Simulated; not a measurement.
Consider this model of amorphous carbon (C$_{100}$).

```xyz
100
Lattice="9.5709 0.0000 0.0000 0.0000 9.5709 0.0000 0.0000 0.0000 9.5709" Properties=species:S:1:pos:R:3 pbc="T T T"
C      2.7025     4.0236     2.1768
C      1.7662     9.3929     1.6154
C      6.7377     0.4460     2.9369
C      7.9788     8.3443     5.2168
C      6.7118     7.6249     5.2589
C      4.1613     0.0575     8.1633
C      2.8915     0.3556     0.8226
C      7.1883     2.7761     0.5975
C      4.0214     0.9363     1.3402
C      8.4197     8.5236     2.3584
C      9.5692     3.9292     4.7480
C      2.4616     7.9963     8.9706
C      5.1362     1.2669     0.4619
C      5.3745     1.2715     5.7483
C      9.0897     7.3001     2.2792
C      1.9865     2.7605     2.5509
C      0.5088     4.5616     1.0647
C      9.1007     7.8763     5.9900
C      6.5353     4.8215     1.9580
C      6.9435     8.6965     2.4993
C      8.4897     5.5445     6.6400
C      2.3424     7.3085     0.6226
C      8.2783     2.2498     3.8433
C      1.3106     6.6336     3.7408
C      4.7227     7.1380     2.6355
C      7.4892     3.4813     7.6939
C      3.6182     1.5021     3.8483
C      2.2250     2.0641     3.8526
C      5.3900     4.1282     2.5825
C      6.5496     1.2188     8.0277
C      5.5467     5.6119     6.3210
C      4.1709     6.0326     1.5491
C      6.9763     6.1495     2.1746
C      7.3613     3.3153     3.8638
C      1.5419     0.4475     8.2401
C      1.2624     8.9592     7.2783
C      7.7892     0.3088     8.1649
C      0.4850     8.9544     6.1421
C      9.0799     0.1959     2.5311
C      3.4214     2.7873     5.7873
C      8.4939     4.4606     7.6090
C      0.8159     6.5751     7.5950
C      0.1933     0.4285     5.2320
C      1.9037     4.9141     1.4778
C      4.4246     6.1100     8.5954
C      5.0234     6.4676     0.2501
C      8.7130     1.2812     8.4708
C      1.6240     7.7115     7.8735
C      2.0415     2.8150     5.2369
C      3.1897     5.1154     6.6878
C      2.7757     5.9206     0.7966
C      5.4024     4.2054     6.4240
C      2.2461     6.4072     4.7510
C      9.2366     6.7065     6.7821
C      2.1526     5.2767     5.5663
C      4.3558     1.2905     2.6804
C      7.5484     4.0565     1.2272
C      5.2150     0.8322     8.6995
C      7.7330     5.3763     5.4183
C      6.1033     1.8688     6.7514
C      0.9450     7.2569     2.6420
C      0.5721     1.2759     8.7945
C      1.3112     4.1536     5.2533
C      4.3464     8.9431     6.8900
C      1.1656     2.0488     1.7005
C      6.1438     7.4429     2.1169
C      9.4871     2.5852     4.3806
C      2.8380     9.4879     8.9745
C      6.5865     6.2335     5.6167
C      1.0935     5.2713     8.0442
C      5.8279     1.6644     2.6712
C      0.9953     1.6781     4.7699
C      0.1328     4.3142     8.3177
C      6.0792     3.0366     3.3393
C      0.7762     0.6498     2.1070
C      4.2629     1.8849     5.0565
C      7.6686     8.5496     8.5347
C      8.1603     4.4303     4.5510
C      4.1674     7.5677     6.1972
C      1.7778     7.9929     1.6716
C      0.5144     3.5699     9.5378
C      8.8017     4.8911     1.4298
C      5.1010     9.4296     5.8570
C      6.0487     7.3227     0.5718
C      3.3594     7.2895     4.9002
C      7.5587     2.3487     8.6918
C      5.3141     8.1477     5.0972
C      6.3746     3.2624     6.8352
C      2.4922     5.0022     8.0173
C      4.0006     3.8801     6.3952
C      6.1415     1.9634     1.1541
C      3.2590     5.4386     9.0125
C      8.4929     0.0895     4.7032
C      4.3668     6.2422     6.9627
C      8.0702     0.8746     3.4428
C      0.8481     2.3055     0.2799
C      4.3809     7.5620     3.9282
C      8.3733     6.1403     2.0324
C      4.1283     4.5491     2.2049
C      6.9298     7.8691     9.2599
```

Computed with PBE-D3(BJ), scalar-relativistic without spin-orbit coupling (plane waves to 420 eV, PAW). In the spin-polarised cell the level spacing at the Fermi energy can part levels of unlike spin.

Preparation: random packing, a CHGNet melt and quench, and a DFT relaxation. The hot cell started wider than the set density and was brought back towards it in steps. It is the lowest in DFT energy of 2 quenches. It is a model cell: composition and starting density were chosen by hand, and all elements were melted together. The geometry includes D3(BJ) dispersion. A short ab initio anneal came between quench and relaxation. Its density started from a set value of 2.30 and ended at 2.27 g/cm³. The simulated quench (nominally 820 K/ps over its main leg) is rapid and tends to freeze in more defects than a deposited or slowly cooled glass has. A cell of this size samples the disorder only roughly. The volume was free in the relaxation, at fixed shape. Stress components on the final sampling reach 5.0 GPa. On a 2×2×2 Γ-centred mesh force components of up to 0.33 eV/Å stay, since the relaxation ran on one k-point at (1/4, 1/4, 1/4).

Neighbours within C-C 1.80 Å count as bonded.

Question: Give the coordination numbers, mean bond lengths and angles.

Answer: 
The mean coordination of C is 3.12 (3 with 2, 82 with 3, 15 with 4), the mean C-C bond comes out as 1.464 Å (spread 0.077 Å, 156 counted) and the bond angle at C is mean 116.8°, spread 13.2°.
